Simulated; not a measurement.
GeO2 with two functionals, Se on a O site

Base system: a 12-atom supercell of GeO$_{2}$ in the rutile structure (space group P4_2/mnm, No. 136; a = 4.488 Å, c = 2.905 Å) at its relaxed geometry.

(Cell as relaxed with PBE.)

Levels (PAW): PBE (420 eV, no spin-orbit coupling); r2SCAN (500 eV, no spin-orbit coupling).

Each level relaxes its own structure.

It is then changed as follows: a neutral Se on a O site, atoms relaxed at fixed cell, starting from a slightly rattled geometry.

```json
[
 {"quantity": "largest displacement of a host atom from its site in the perfect cell", "PBE": "0.31 Å", "r2SCAN": "0.31 Å"},
 {"quantity": "pressure", "PBE": "34.3 GPa", "r2SCAN": "40.8 GPa"},
 {"quantity": "shift of the substituted atom off its lattice site", "PBE": "0.75 Å", "r2SCAN": "0.70 Å"}
]
```

PBE's pressure lies 6.5 GPa below r2SCAN's; PBE's shift of the substituted atom off its lattice site lies 0.055 Å above r2SCAN's; the two agree on the largest displacement of a host atom from its site in the perfect cell. Neither level is exact; r2SCAN is the comparison here, not a measurement.

In so small a cell the defect repeats every few ångströms: this is an ordered compound, not a dilute defect. Seeded moments were not kept for Se on a O site.
